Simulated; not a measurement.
Thickness series in CoSi2

Base system: CoSi₂ (space group Fm-3m, No. 225; non-magnetic).

```xyz
3
Lattice="0.0000 2.6575 2.6575 2.6575 0.0000 2.6575 2.6575 2.6575 0.0000" Properties=species:S:1:pos:R:3 pbc="T T T"
Co     0.0000     0.0000     0.0000
Si     1.3287     1.3287     1.3287
Si     3.9862     3.9862     3.9862
```

Cartesian axes are those of the cell as printed.

Free-standing slabs (3 atom(s) a layer) normal to [111] with 15 Å of vacuum; in-plane cell held at bulk.

Method: r2SCAN, no SOC.

Notes on the quantities. excess energy per area of both faces: slab less bulk energy over the cell's area: twice a surface energy; uncertain by up to 0.2 J/m².

| variant | excess energy per area of both faces | change of the spacing d23 from its bulk value of 0.767 Å | change of the spacing d12 from its bulk value of 0.767 Å | thickness between the outermost nuclei |
|---|---|---|---|---|
| 1 layer | – | – | -24.5 % | 1.16 Å |
| 2 layers | [?] | [?] | [?] | 4.39 Å |
| 3 layers | 3.5 J/m² | +5.0 % | -13.6 % | 7.54 Å |
| 4 layers | 3.4 J/m² | -1.5 % | -14.7 % | 10.46 Å |
| 5 layers | 3.3 J/m² | +1.2 % | -14.9 % | 13.58 Å |
| 6 layers | 3.4 J/m² | +1.1 % | -14.2 % | 16.67 Å |

Problem. What belongs in the blanks?

Solution. 
- 2 layers, excess energy per area of both faces: 3.2 J/m²
- 2 layers, change of the spacing d23 from its bulk value of 0.767 Å: +1.8 %
- 2 layers, change of the spacing d12 from its bulk value of 0.767 Å: -14.3 %

Slab and bulk use different k-meshes, which limits the precision of the excess energy. Stability against distortions was not tested. Starting moments died away, wholly or in part, for the base; another magnetic solution may exist. The final runs are not spin-polarised. An odd electron count without spin: CoSi2.
